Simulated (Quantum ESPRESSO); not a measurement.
Worked example: self-consistent single point of V2GeC (P6_3/mmc, 8 atoms in the cell) in Quantum ESPRESSO.

Method of the run: LDA (PW92), PseudoDojo standard norm-conserving (LDA) pseudopotentials (plane waves; Quantum ESPRESSO).

The change in words: lattice scaled by 0.98. Reference geometry:
```xyz
8
Lattice="3.0053 0.0000 0.0000 -1.5026 2.6027 0.0000 0.0000 0.0000 12.0236" Properties=species:S:1:pos:R:3 pbc="T T T"
V      1.5026     0.8676     7.0837
V      0.0000     1.7351     4.9399
V      0.0000     1.7351     1.0719
V      1.5026     0.8676    10.9517
Ge     1.5026     0.8676     3.0059
Ge     0.0000     1.7351     9.0177
C      0.0000     0.0000     6.0118
C      0.0000     0.0000     0.0000
```

Reference input (self-consistent single point, DFT, LDA (PW92), plane waves, PseudoDojo standard norm-conserving (LDA) pseudopotentials): ecutwfc = 85 Ry; occupations = smearing; smearing = fd; degauss = 0.0036749 Ry; potentials = {V: V.upf, Ge: Ge.upf, C: C.upf}; K_POINTS = automatic 9 9 2 0 0 0; conv_thr = 1e-09 Ry; mixing_beta = 0.4. This run's input differs from it in these lines:

```diff
@@ -26,5 +26,5 @@
 CELL_PARAMETERS {angstrom}
-   3.00528972     0.00000000     0.00000000
-  -1.50264486     2.60265724     0.00000000
-   0.00000000     0.00000000    12.02357000
+   2.94518391     0.00000000     0.00000000
+  -1.47259195     2.55060408     0.00000000
+   0.00000000     0.00000000    11.78309900
 ATOMIC_POSITIONS {crystal}
```

Output, abridged:

```
     Self-consistent Calculation

     iteration #  1     ecut=    85.00 Ry     beta= 0.40

     total energy              =    -970.63914840 Ry
     estimated scf accuracy    <       2.31911223 Ry

     iteration #  2     ecut=    85.00 Ry     beta= 0.40

     total energy              =    -971.18983772 Ry
     estimated scf accuracy    <       1.92911773 Ry

     iteration #  3     ecut=    85.00 Ry     beta= 0.40

     total energy              =    -971.46879860 Ry
     estimated scf accuracy    <       0.09045681 Ry

   [... 9 blocks of this kind left out ...]

     iteration # 13     ecut=    85.00 Ry     beta= 0.40

     total energy              =    -971.51519166 Ry
     estimated scf accuracy    <          3.6E-09 Ry

     iteration # 14     ecut=    85.00 Ry     beta= 0.40
     End of self-consistent calculation

     the Fermi energy is    17.6201 ev

!    total energy              =    -971.51519166 Ry
     estimated scf accuracy    <          3.7E-11 Ry
     smearing contrib. (-TS)   =      -0.00309178 Ry
     internal energy E=F+TS    =    -971.51209988 Ry

     convergence has been achieved in  14 iterations

     Forces acting on atoms (cartesian axes, Ry/au):

     atom    1 type  1   force =    -0.00000000   -0.00000000    0.00559749
     atom    2 type  1   force =    -0.00000000   -0.00000000   -0.00559749
     atom    3 type  1   force =     0.00000000    0.00000000    0.00559749
     atom    4 type  1   force =    -0.00000000   -0.00000000   -0.00559749
     atom    5 type  2   force =    -0.00000000   -0.00000000    0.00000000
   [... lines left out ...]

     Total force =     0.011195     Total SCF correction =     0.000039

          total   stress  (Ry/bohr**3)                   (kbar)     P=       41.43
   0.00023041  -0.00000000   0.00000000           33.89       -0.00        0.00
  -0.00000000   0.00023041   0.00000000           -0.00       33.89        0.00
   0.00000000   0.00000000   0.00038417            0.00        0.00       56.51

   JOB DONE.
```

The run converged in 14 iterations. Against the reference run the free energy falls by 13.5 meV/atom, the pressure goes from -9.71 to 4.14 GPa and the largest force goes from 0.382 to 0.144 eV/Å.

The starting cell comes from a database of computed structures (which also holds hypothetical and non-ambient phases and stackings), without a prior relaxation at this level. For this run, on top of that: lattice scaled by 0.98. Spin polarisation is off. With a pressure of about 4 GPa the cell is away from its equilibrium volume at this level.

Cost on one core of a shared machine: roughly 3 min.
